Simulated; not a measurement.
# Alloy series in HfO2

The parent structure is HfO₂ in the fluorite structure (space group Fm-3m, No. 225).

```cif
data_Hf4O8
_chemical_formula_sum 'Hf4 O8'
_space_group_name_H-M_alt 'Fm-3m'
_space_group_IT_number 225
_space_group_name_Hall '-F 4 2 3'
_cell_length_a 5.04380
_cell_length_b 5.04380
_cell_length_c 5.04380
_cell_angle_alpha 90.000
_cell_angle_beta 90.000
_cell_angle_gamma 90.000
loop_
_atom_site_label
_atom_site_type_symbol
_atom_site_symmetry_multiplicity
_atom_site_Wyckoff_symbol
_atom_site_fract_x
_atom_site_fract_y
_atom_site_fract_z
_atom_site_occupancy
Hf1 Hf 4 a 0.00000 0.00000 0.00000 1
O1 O 8 c 0.25000 0.25000 0.25000 1
```
(The calculation used a cell of 3 atoms; values per cell refer to that cell.)

The other end (x = 1) is ZrO2 in the fluorite structure (space group Fm-3m, No. 225): 10.82 Å³/atom, gap 3.33 eV; this end may not be an ambient phase.

Zr replaces a fraction x of Hf; each row is one arrangement (x, atoms in the cell, starting space group or random), fully relaxed.

The values are results of PBEsol, without spin-orbit coupling, not measurements.

Notes on the quantities. gap character: in this cell's own zone, which can be folded.

```json
[
 {"variant": "base", "gap character": "–", "density": "10.90 g/cm³"},
 {"variant": "x(Zr) = 0.25, 12 atoms, Pm-3m", "gap character": "direct at Γ", "density": "9.74 g/cm³"},
 {"variant": "x(Zr) = 0.25, 12 atoms, Cmmm", "gap character": "indirect, T → Γ", "density": "9.74 g/cm³"},
 {"variant": "x(Zr) = 0.25, 12 atoms, I4/mmm", "gap character": "direct at M", "density": "9.74 g/cm³"},
 {"variant": "x(Zr) = 0.333, 9 atoms, I4/mmm", "gap character": "indirect, X → Γ", "density": "9.35 g/cm³"},
 {"variant": "x(Zr) = 0.333, 9 atoms, P-3m1", "gap character": "indirect, M → Γ", "density": "9.35 g/cm³"},
 {"variant": "x(Zr) = 0.5, 12 atoms, I4_1/amd", "gap character": "direct at Γ", "density": "8.59 g/cm³"},
 {"variant": "x(Zr) = 0.5, 12 atoms, C2/m", "gap character": "indirect, Y₂ → Γ", "density": "8.59 g/cm³"},
 {"variant": "x(Zr) = 0.667, 9 atoms, Immm", "gap character": "indirect, R → Γ", "density": "7.82 g/cm³"},
 {"variant": "x(Zr) = 0.75, 12 atoms, P4/mmm", "gap character": "indirect, M → Γ", "density": "7.44 g/cm³"}
]
```

The gap character depends on the ordering and its folded zone, not on x alone: the three orderings at x = 0.25 are direct at Γ, indirect and direct at M. The density falls steadily as Zr replaces Hf and hardly depends on the ordering.

These are small ordered cells, not random alloys; other orderings at the same x differ. With Hf present, leaving out spin-orbit coupling can change the band edges. Whether these cells are dynamically stable was not tested. This is not the structure that HfO2 has at room temperature and ambient pressure. This is not the structure that ZrO2 has at room temperature and ambient pressure. Labels are those of the standard path for the cell's own space group.
